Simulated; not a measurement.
Here is the system:

```
CdS
1.0
    4.19618     0.00000     0.00000
   -2.09809     3.63400     0.03670
    0.00000     0.06898     6.82953
Cd S
2 2
Direct
  0.33237   0.66473   0.99914
  0.66564   0.33127   0.49914
  0.33428   0.66856   0.37566
  0.66772   0.33544   0.87566
```

No spin polarisation.

The values are results of an electronic-structure code, PBE, PAW, cutoff 420 eV, no spin-orbit coupling, not measurements. Γ-centred 9×9×5 mesh, Fermi–Dirac width 0.05 eV.

Problem. Estimate the space group.

Solution. Cm (No. 8).

Problem. Predict the stress (xx, yy, zz, yz, xz, xy; compression positive).

Solution. (0.01, -0.01, -0.01, -0.30, 0.00, 0.00) GPa.

The cells carry an imposed strain or load. No phonon test of stability was made. The cell was made from CdS in the wurtzite structure (space group P6_3mc, No. 186) by this change: tensor shear ε_yz = +1.01 %.
